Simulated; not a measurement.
The parent structure is MgS in the rock salt structure (space group Fm-3m, No. 225; a = 5.230 Å). Axes: x, y, z lie along the cube axes.

All numbers come from plane-wave PAW DFT at the PBE level (unnamed code 420 eV), scalar-relativistic without spin-orbit coupling, earlier PAW set.

The change: the cell is compressed by 1.13 % along y with no lateral relaxation; the atoms relax in the strained cell.

**Question.** Predict the stress tensor and what it implies for the stiffness.

**Answer.** Stress of the strained cell less that of the base (GPa, compression positive):
```
   0.48    0.00    0.00
   0.00    1.68    0.00
   0.00    0.00    0.48
```

Then −Δσ_ii/ε with ε = -0.0113 gives relaxed-ion elastic constants: C22 ≈ 148 GPa, C12 ≈ 43 GPa and C23 ≈ 43 GPa.

No phonon test of stability was made.
